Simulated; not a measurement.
The size of the site moment on N in a series of structures.

Cell A: a supercell of 96 sites of SiO2 (rutile, P4₂/mnm) with N on an O site (3 Si at 1.81–1.83 Å); an odd number of electrons, k-point mesh 3×3×2.
```
CELL_PARAMETERS angstrom
      8.47225     0.00000     0.00000
      0.00000     8.47225     0.00000
      0.00000     0.00000    10.76183
ATOMIC_POSITIONS crystal
  Si 0.24983 0.24994 0.12490
  Si 0.99985 0.99994 0.99999
  O  0.34626 0.34627 0.00004
  O  0.15319 0.15342 0.99999
  O  0.09634 0.40345 0.12490
  O  0.40335 0.09656 0.12490
  Si 0.24951 0.24995 0.37456
  Si 0.99985 0.99994 0.24980
  O  0.34626 0.34627 0.24976
  O  0.15319 0.15342 0.24981
  O  0.09649 0.40358 0.37478
  O  0.40355 0.09709 0.37475
  Si 0.24961 0.24929 0.62490
  Si 0.99972 0.00007 0.49967
  O  0.34637 0.34609 0.50009
  O  0.15320 0.15341 0.49981
  O  0.09666 0.40378 0.62490
  O  0.40341 0.09662 0.62490
  Si 0.24951 0.24995 0.87523
  Si 0.99972 0.00007 0.75012
  O  0.34637 0.34609 0.74970
  O  0.15320 0.15341 0.74999
  O  0.09649 0.40358 0.87502
  O  0.40355 0.09709 0.87504
  Si 0.24967 0.75012 0.12490
  Si 0.99979 0.50001 0.00001
  O  0.34612 0.84683 0.00010
  O  0.15296 0.65367 0.00010
  O  0.09624 0.90355 0.12490
  O  0.40321 0.59658 0.12490
  Si 0.25017 0.74962 0.37458
  Si 0.99979 0.50001 0.24978
  O  0.34612 0.84683 0.24969
  O  0.15296 0.65367 0.24969
  O  0.09613 0.90366 0.37467
  O  0.40353 0.59626 0.37321
  Si 0.24869 0.75110 0.62490
  Si 0.99962 0.49991 0.49972
  O  0.34543 0.84829 0.49896
  O  0.15150 0.65436 0.49896
  O  0.09611 0.90368 0.62490
  N  0.40138 0.59841 0.62490
  Si 0.25017 0.74962 0.87521
  Si 0.99962 0.49991 0.75008
  O  0.34543 0.84830 0.75084
  O  0.15150 0.65436 0.75084
  O  0.09613 0.90366 0.87513
  O  0.40353 0.59626 0.87658
  Si 0.74988 0.24990 0.12490
  Si 0.49978 0.00000 0.00001
  O  0.84650 0.34632 0.00000
  O  0.65347 0.15328 0.00000
  O  0.59630 0.40349 0.12490
  O  0.90332 0.09647 0.12490
  Si 0.75019 0.24960 0.37478
  Si 0.49978 0.00000 0.24978
  O  0.84651 0.34632 0.24979
  O  0.65347 0.15328 0.24979
  O  0.59671 0.40307 0.37442
  O  0.90332 0.09647 0.37473
  Si 0.74979 0.25000 0.62490
  Si 0.49988 0.00016 0.49972
  O  0.84709 0.34599 0.49962
  O  0.65380 0.15270 0.49962
  O  0.59881 0.40097 0.62490
  O  0.90342 0.09637 0.62490
  Si 0.75018 0.24961 0.87502
  Si 0.49988 0.00017 0.75008
  O  0.84709 0.34599 0.75018
  O  0.65380 0.15270 0.75018
  O  0.59671 0.40307 0.87538
  O  0.90332 0.09647 0.87506
  Si 0.74985 0.74996 0.12490
  Si 0.49960 0.50020 0.00028
  O  0.84636 0.84661 0.99999
  O  0.65352 0.65353 0.00004
  O  0.59633 0.90345 0.12490
  O  0.90323 0.59644 0.12490
  Si 0.74985 0.75028 0.37456
  Si 0.49960 0.50019 0.24952
  O  0.84636 0.84661 0.24981
  O  0.65352 0.65353 0.24976
  O  0.59621 0.90329 0.37478
  O  0.90271 0.59624 0.37475
  Si 0.75051 0.75019 0.62490
  Si 0.50087 0.49893 0.49886
  O  0.84637 0.84659 0.49981
  O  0.65371 0.65342 0.50009
  O  0.59600 0.90312 0.62490
  O  0.90317 0.59638 0.62490
  Si 0.74985 0.75028 0.87523
  Si 0.50087 0.49892 0.75094
  O  0.84637 0.84659 0.74999
  O  0.65371 0.65342 0.74970
  O  0.59621 0.90329 0.87502
  O  0.90271 0.59624 0.87504
```

Cell B: a supercell of 72 sites of SnO2 (rutile, P4₂/mnm) with N on an O site (3 Sn at 2.12 Å); an odd number of electrons, k-point mesh 3×3×3.
```xyz
72
Lattice="9.6543 0.0000 0.0000 0.0000 9.6543 0.0000 0.0000 0.0000 9.7148" Properties=species:S:1:pos:R:3 pbc="T T T"
Sn     2.4114     2.4122     1.6161
Sn     0.0038    -0.0057    -0.0013
O      3.8968     0.9395     1.6165
O      0.9356     3.8945     1.6164
O      3.3465     3.3455    -0.0014
O      1.4794     1.4780    -0.0014
Sn     2.4077     2.4005     4.8560
Sn    -0.0077     0.0057     3.2298
O      3.8942     0.9305     4.8561
O      0.9459     3.9019     4.8560
O      3.3453     3.3362     3.2404
O      1.4735     1.4780     3.2347
Sn     2.4115     2.4124     8.0960
Sn    -0.0077     0.0057     6.4823
O      3.8968     0.9396     8.0956
O      0.9356     3.8946     8.0957
O      3.3452     3.3364     6.4716
O      1.4735     1.4781     6.4774
Sn     2.4145     7.2379     1.6160
Sn    -0.0018     4.8274    -0.0014
O      3.8939     5.7587     1.6078
O      0.9315     8.7205     1.6180
O      3.3421     8.1787    -0.0014
O      1.4739     6.3099    -0.0013
Sn     2.3765     7.2758     4.8561
Sn    -0.0019     4.8254     3.2346
N      3.8774     5.7751     4.8559
O      0.9170     8.7351     4.8561
O      3.3320     8.1952     3.2282
O      1.4576     6.3200     3.2282
Sn     2.4144     7.2379     8.0961
Sn    -0.0019     4.8254     6.4775
O      3.8939     5.7586     8.1042
O      0.9315     8.7203     8.0940
O      3.3321     8.1951     6.4839
O      1.4577     6.3198     6.4838
Sn     7.2438     2.4086     1.6161
Sn     4.8249     0.0000    -0.0014
O      8.7199     0.9324     1.6111
O      5.7642     3.8881     1.6104
O      8.1759     3.3442    -0.0014
O      6.3082     1.4764    -0.0014
Sn     7.2452     2.4071     4.8560
Sn     4.8269     0.0000     3.2346
O      8.7192     0.9335     4.8560
O      5.7823     3.8702     4.8560
O      8.1825     3.3390     3.2332
O      6.3134     1.4697     3.2333
Sn     7.2438     2.4086     8.0960
Sn     4.8269     0.0000     6.4775
O      8.7200     0.9324     8.1010
O      5.7641     3.8880     8.1015
O      8.1826     3.3389     6.4788
O      6.3136     1.4696     6.4788
Sn     7.2400     7.2409     1.6161
Sn     4.8208     4.8316    -0.0015
O      8.7130     5.7556     1.6165
O      5.7576     8.7166     1.6164
O      8.1740     8.1731    -0.0014
O      6.3070     6.3057    -0.0014
Sn     7.2517     7.2445     4.8561
Sn     4.8425     4.8098     3.2222
O      8.7222     5.7585     4.8560
O      5.7502     8.7063     4.8560
O      8.1741     8.1791     3.2347
O      6.3162     6.3070     3.2404
Sn     7.2400     7.2409     8.0960
Sn     4.8425     4.8098     6.4897
O      8.7130     5.7557     8.0956
O      5.7575     8.7166     8.0957
O      8.1739     8.1792     6.4774
O      6.3162     6.3070     6.4716
```

Cell C: a supercell of 72 sites of TiO2 (rutile, P4₂/mnm) with N on an O site (3 Ti at 2.01 Å); an odd number of electrons, k-point mesh 3×3×3.
```xyz
72
Lattice="9.2866 0.0000 0.0000 0.0000 9.2866 0.0000 0.0000 0.0000 8.8916" Properties=species:S:1:pos:R:3 pbc="T T T"
Ti     2.4028     2.2993    -0.0036
Ti    -0.0439    -0.0324     1.4694
O      3.2189     3.2266     1.4717
O      1.4198     1.4199     1.4706
O      0.8986     3.7436    -0.0075
O      3.7350     0.9136    -0.0137
Ti     2.2264     2.2791     2.9519
Ti     0.0358    -0.0642     4.4204
O      3.2341     3.2377     4.4492
O      1.4118     1.4238     4.4367
O      0.9070     3.7400     2.9527
O      3.7369     0.9124     2.9540
Ti     2.3148     2.4138     5.9240
Ti     0.0410     0.0883     7.4238
O      3.2194     3.2452     7.3943
O      1.4146     1.4291     7.4009
O      0.8954     3.7439     5.9159
O      3.7311     0.9141     5.9233
Ti     2.3064     6.9636     0.0512
Ti     0.0583     4.6366     1.5075
O      3.2152     7.8714     1.4749
O      1.4025     6.0589     1.4701
O      0.9050     8.3841    -0.0146
O      3.7376     5.5535     0.0043
Ti     2.4288     6.9599     3.0004
Ti    -0.0639     4.7321     4.4676
O      3.2252     7.8833     4.4380
O      1.3950     6.0697     4.4328
O      0.8995     8.3845     2.9571
O      3.7326     5.5505     2.9386
Ti     2.2476     6.9335     5.9716
Ti    -0.0316     4.5659     7.4357
O      3.2200     7.8752     7.3968
O      1.4027     6.0563     7.4052
O      0.8821     8.4053     5.9181
N      3.7175     5.5587     5.8988
Ti     6.9086     2.3543    -0.0009
Ti     4.7246     0.0166     1.5019
O      7.8815     3.2164     1.4710
O      6.0654     1.3966     1.4714
O      5.5569     3.7174     0.0197
O      8.3879     0.9008    -0.0030
Ti     7.0558     2.3499     2.9712
Ti     4.5718     0.0787     4.4688
O      7.8690     3.2269     4.4365
O      6.0558     1.4178     4.4339
O      5.5634     3.7245     2.9125
O      8.3821     0.9026     2.9501
Ti     6.9629     2.2146     5.9292
Ti     4.6164    -0.0790     7.4258
O      7.8722     3.2192     7.4058
O      6.0634     1.4078     7.4086
O      5.5679     3.7190     5.9414
O      8.3729     0.9079     5.9207
Ti     7.0343     6.9379     0.0251
Ti     4.5909     4.6174     1.5126
O      7.8672     7.8656     1.4704
O      6.0583     6.0647     1.4683
O      5.5347     8.3780    -0.0080
O      8.3652     5.5472    -0.0158
Ti     6.8570     6.9228     2.9811
Ti     4.7201     4.5278     4.4861
O      7.8589     7.8677     4.4320
O      6.0393     6.0519     4.4469
O      5.5418     8.3730     2.9522
O      8.3671     5.5431     2.9531
Ti     6.9864     7.0665     5.9414
Ti     4.7023     4.7200     7.4343
O      7.8590     7.8728     7.4047
O      6.0386     6.0686     7.3870
O      5.5445     8.3912     5.9184
O      8.3676     5.5562     5.9230
```

Plane-wave PAW calculations with the program, its default PAW set, cutoff 420 eV, 500 eV for r2SCAN. The structures are at rest with PBE, within the held lattices; other levels are single points on them. Neutral cells; Fermi-Dirac smearing of at most 0.05 eV in the solids, energies taken to zero width. The lattices are those relaxed with PBE, so at other levels the solids can be strained, which adds to the spread. Larger cells are relaxed from a start prepared with the learned potential CHGNet, on a coarser mesh till forces fall under 0.03 eV/Å, which some starts already meet. Cells are local rest points, mostly with their start's symmetry. The runs are scalar-relativistic, without spin-orbit coupling. No search over spin orders was made beyond those shown. Values are for these cell sizes. A dispersion term ran beside these levels; it doesn't touch the electrons. Spin density integrated in a sphere around each atom; mean over the atoms, with the range where they differ.

Problem. Predict the size of the site moment on N (μB) of each cell with PBE.

Solution. 
```csv
cell,PBE
A,0.54
B,0.69
C,0.54
```

With PBE the value is lowest for A and C and highest for B.

Problem. Does the picture change with the functional?

Solution. 
```csv
system,r2SCAN
A,0.59
B,0.74
C,0.62
```

With r2SCAN the value is lowest for A and highest for B.
